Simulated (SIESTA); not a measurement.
Variants of one calculation on InN (P6_3mc, 8 atoms in the cell)

```xyz
8
Lattice="3.5277 0.0000 0.0000 -1.7639 3.0551 0.0000 0.0000 0.0000 11.5488" Properties=species:S:1:pos:R:3 pbc="T T T"
In     0.0000     0.0000     0.0000
In     0.0000     0.0000     5.7744
In     1.7639     1.0184     8.6637
In     0.0000     2.0367     2.8893
N      0.0000     0.0000     9.3795
N      0.0000     0.0000     3.6051
N      1.7639     1.0184     6.5053
N      0.0000     2.0367     0.7309
```

Base run A: GGA PBE, numerical atomic orbitals TZP, PseudoDojo PBE standard norm-conserving potentials (rewritten from UPF to PSML) (SIESTA 5.4.2), self-consistent single point.

Its settings: XC.functional = GGA; XC.authors = PBE; potentials = PseudoDojo PBE standard; PAO.BasisSize = TZP; PAO.EnergyShift = 0.01 Ry; MeshCutoff = 300 Ry; kgrid.MonkhorstPack = 9 9 3; OccupationFunction = MP; OccupationMPOrder = 0; ElectronicTemperature = 0.136 eV; MaxSCFIterations = 150; SCF.Mixer.Method = Broyden; SCF.Mixer.Weight = 0.2; SCF.Mixer.History = 8; SCF.DM.Tolerance = 1.0E-04.

The starting cell was generated: these elements placed on a structure prototype, without a prior relaxation; it need not be a known phase or ordering of this composition. Its lattice was rescaled by a random factor within 2.5 % of one. Values carry the incompleteness of an atom-centred basis. In the base run, with a pressure of about 5 GPa the cell is away from its equilibrium volume at this level. The run gives no clean gap (levels at the Fermi energy touch, overlap or are partly filled at this smearing), which alone does not show that the compound is a metal.

ΔF is the free energy per atom less that of run A. A dash stands where there is no value to compare (another energy zero or no entropy term, no result, no spin, no clean gap, or a mesh too coarse for one). Absolute energies have different zeros for different potentials, functionals, Hubbard and dispersion terms and are not compared across them.

Run A gave: pressure (GPa) 4.63; largest force (eV/Å) 0.131; k-points 122; valence electrons 72.

Runs:
- B: lattice scaled by 0.97
- C: 1 x 2 x 1 supercell, mesh divided and rounded up; kgrid.MonkhorstPack: 9 9 3 → 9 5 3
- D: kgrid.MonkhorstPack: 9 9 3 → 7 7 2; ElectronicTemperature: 0.136 eV → 0.1 eV
- E: MaxSCFIterations: 150 → 300; SCF.Mixer.Weight: 0.2 → 0.01
- F: PAO.BasisSize: TZP → SZ
- G: MaxSCFIterations: 150 → 300; SCF.Mixer.History: 8 → 5
- H: Diag.Algorithm: default → divide-and-conquer

Problem. What does run B change against A?

Solution. The free energy goes up by 104 meV/atom, the pressure goes from 4.63 to 21.55 GPa and the largest force hardly changes (0.131 to 0.133 eV/Å).

Problem. What does run F change against A?

Solution. The pressure goes from 4.63 to 8.19 GPa and the largest force goes from 0.131 to 0.127 eV/Å.

```csv
run,ΔF (meV/atom),pressure (GPa),largest force (eV/Å),k-points,valence electrons
A,0.00,4.63,0.131,122,72
B,103.9,21.55,0.133,122,72
C,-0.04,4.63,0.131,68,144
D,0.78,4.66,0.129,53,72
E,0.00,4.63,0.131,122,72
F,–,8.19,0.127,122,72
G,0.00,4.63,0.131,122,72
H,0.00,4.63,0.131,122,72
```
